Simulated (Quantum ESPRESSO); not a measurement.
# Short convergence ladders for C (R-3m, 2 atoms in the cell)

```
CELL_PARAMETERS angstrom
      1.26743    -0.73175     2.06971
      0.00000     1.46350     2.06971
     -1.26743    -0.73175     2.06971
ATOMIC_POSITIONS crystal
  C  0.00805 0.00805 0.00805
  C  0.25000 0.25000 0.25000
```

Base method: PBE, PSlibrary PAW (PBE, semicore) pseudopotentials (plane waves; Quantum ESPRESSO).

Base settings: ecutwfc = 45 Ry; ecutrho = 360 Ry; occupations = smearing; smearing = fermi-dirac; degauss = 0.000734986 Ry; potentials = {C: C.pbe-n-kjpaw_psl.1.0.0.UPF}; K_POINTS = automatic 10 10 10 0 0 0; conv_thr = 1e-08 Ry; mixing_beta = 0.3.

The count of work is k-points × plane waves × bands × iterations; it is no time. 

**The cutoff for other potential files**

Level: DFT, PBE, plane waves, PseudoDojo stringent norm-conserving (PBE) pseudopotentials.

In this ladder: ecutrho = default; pseudopotentials = {C: C.upf}.

The second cell is the first with its lattice scaled by 0.98.

The mesh stays at the base's, so the ladder's end is converged at best in this setting alone.

Only quantities that move along the ladder and can be compared are tabulated.

| ecutwfc | free energy less the last step's (meV/atom) | energy of the compressed cell less the first (meV/atom) | pressure (GPa) | largest difference of a force vector from the last step's (eV/Å) | count of work / last |
|---|---|---|---|---|---|
| 38 Ry | 698.01 | 49.64 | -51.45 | 0.038 | 0.079 |
| 47 Ry | 239.84 | 25.21 | -27.29 | 0.126 | 0.15 |
| 59 Ry | 55.20 | 20.58 | -11.83 | 0.028 | 0.21 |
| 72 Ry | 5.50 | 21.78 | -4.83 | 0.001 | 0.31 |
| 85 Ry | 0.37 | 21.30 | -3.55 | 0.000 | 0.36 |
| 102 Ry | 0.17 | 21.31 | -3.45 | 0.000 | 0.47 |
| 128 Ry | 0.08 | 21.31 | -3.46 | 0.000 | 0.65 |
| 170 Ry | 0.00 | 21.30 | -3.46 | 0.000 | 1.0 |

Coarsest ecutwfc that holds the energy of the compressed cell less the first within 0.2 meV/atom of the last step, with all finer ones: 85 Ry, at 0.36 of the last step's count of work; the step before is off by 0.48 meV/atom.

Coarsest ecutwfc that holds the pressure within 0.05 GPa of the last step, with all finer ones: 102 Ry; the step before is off by 0.09 GPa.

Coarsest ecutwfc that holds the forces within 0.02 eV/Å of the last step, with all finer ones: 72 Ry, at 0.31 of the last step's count of work; the step before is off by 0.028 eV/Å.

The energy difference between the two cells stays within 1 meV/atom of the last step's from 59 Ry on, the total only from 85 Ry on: much of the error is common to both cells and cancels.

At the lowest cutoff the pressure lies 48.0 GPa under the last step's, the usual sign of Pulay stress in an incomplete plane-wave basis.

**The relaxed cell against the cutoff**

On C (Fd-3m, 2 atoms in the cell): atoms on their sites.

In this ladder: calculation = vc-relax; tprnfor = default; tstress = default. Moved along: ecutrho.

The mesh stays at the base's, so the ladder's end is converged at best in this setting alone.

Only quantities that move along the ladder and can be compared are tabulated.

| ecutwfc | relaxed volume (Å³/atom) | relaxation steps |
|---|---|---|
| 22 Ry | 5.278 | 3 |
| 27 Ry | 5.453 | 3 |
| 31 Ry | 5.562 | 2 |
| 38 Ry | 5.677 | 2 |
| 45 Ry | 5.699 | 2 |
| 54 Ry | 5.697 | 2 |
| 68 Ry | 5.698 | 2 |
| 90 Ry | 5.701 | 2 |

Coarsest ecutwfc that holds the relaxed volume within 0.029 Å³/atom of the last step, with all finer ones: 38 Ry; the step before is off by 0.14 Å³/atom.

At the lowest cutoff the cell relaxes to a volume 7.4 % smaller than at the highest.

On the base run: the starting cell has typed, rounded lattice constants, without a prior relaxation at this level. Its lattice was rescaled by up to half a per cent. One atom was moved a little off its site on purpose. In the base run, forces exceed 1 eV/Å.
